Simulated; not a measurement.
Start from Sn in the diamond structure (space group Fd-3m, No. 227; a = 6.5402 Å; relaxed with 0.1 eV smearing). Axes: x, y, z lie along the cube axes.

Structures relaxed with PBEsol (plane waves to 420 eV, PAW, without spin-orbit coupling).

Base:

Simulated powder pattern, Cu Kα1, λ = 1.54056 Å (kinematic, ideal powder, no thermal factors, no anomalous dispersion; the 8 strongest lines at most, above 2 %, up to 2θ = 90°):

| 2θ (°) | I/Imax (%) | hkl |
|---|---|---|
| 23.54 | 100 | (111) |
| 38.92 | 80 | (220) |
| 45.99 | 49 | (311) |
| 56.21 | 13 | (400) |
| 61.78 | 20 | (331) |
| 70.48 | 27 | (422) |
| 75.47 | 15 | (511) |
| 88.34 | 15 | (531) |

The change: uniaxial strain ε_zz = −3.00 %, all other strain components held at zero; the atoms relax in the strained cell.

Problem. How do the reflections move or split?

Solution. 
Simulated powder pattern, Cu Kα1, λ = 1.54056 Å (kinematic, ideal powder, no thermal factors, no anomalous dispersion; the 8 strongest lines at most, above 2 %, up to 2θ = 90°):

| 2θ (°) | d (Å) | I/Imax (%) | hkl |
|---|---|---|---|
| 23.79 | 3.737 | 100 | (111) |
| 38.92 | 2.312 | 27 | (220) |
| 39.55 | 2.277 | 52 | (202) |
| 46.12 | 1.966 | 34 | (311) |
| 47.22 | 1.923 | 16 | (113) |
| 56.21 | 1.635 | 9.2 | (400) |
| 62.79 | 1.479 | 13 | (313) |
| 70.90 | 1.328 | 18 | (422) |

The indices refer to the base's conventional cell; one index is shown for lines that coincide. The space group is now I4_1/amd (No. 141).

Stability against distortions was not tested.

The program is an electronic-structure code.
